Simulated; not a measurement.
```
CELL_PARAMETERS angstrom
      4.19629     0.00000     0.00000
     -2.09815     3.63410     0.00000
      0.00000     0.00000    13.95581
ATOMIC_POSITIONS crystal
  Cd 0.33333 0.66667 0.00219
  S  0.33333 0.66667 0.18582
  Cd 0.66667 0.33333 0.24635
  S  0.66667 0.33333 0.43058
  Cd 0.33333 0.66667 0.49114
  S  0.33333 0.66667 0.67543
  Cd 0.66667 0.33333 0.73588
  Se 0.66667 0.33333 0.92814
```

All values below come from PBE (plane waves to 420 eV, PAW). No spin–orbit coupling; PBE gaps are too small against experiment. Its k-point mesh 9×9×2, Fermi–Dirac width 0.01 eV.

Question: This cell holds two materials in layers. Name them, and give its gap.

Answer: A (0001) superlattice of 3 layers of CdS and 1 of CdSe (both in the wurtzite type), in-plane lattice that of CdS; the cell holds Cd4S3Se1.
| Quantity | Result |
|---|---|
| strain of bulk CdSe held on this lattice, in plane and along the normal | -4.26 %, then +3.60 % |
| PBE gap of the superlattice over the mesh and listed points off it | 0.71 eV |
